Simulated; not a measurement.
GaP, alloy series

The reference is GaP in the zinc blende structure (space group F-43m, No. 216; a = 5.506 Å).

The other end (x = 1) is GaAs in the zinc blende structure (space group F-43m, No. 216): 23.71 Å³/atom, gap 0.16 eV.

As replaces a fraction x of P; each row is one arrangement (x, atoms in the cell, starting space group or random), fully relaxed.

Method: DFT with PBE, PAW potentials and a 420 eV plane-wave cutoff, no spin-orbit coupling.

Candidates:
(a) x(As) = 0.667, 6 atoms, I-4m2
(b) x(As) = 0.667, 6 atoms, P3m1
(c) x(As) = 0.5, 8 atoms, I-42d

Before the change:

| Property | Result |
|---|---|
| Band gap | 1.58 eV |

Order them by band gap, highest first.

(c) x(As) = 0.5, 8 atoms, I-42d (0.85 eV), (a) x(As) = 0.667, 6 atoms, I-4m2 (0.58 eV), (b) x(As) = 0.667, 6 atoms, P3m1 (0.52 eV)

Each cell is one ordered arrangement of few atoms, which overstates ordering effects compared with a random alloy. No phonon test of stability was made. The zero or small gap of GaAs can change with the level of theory.
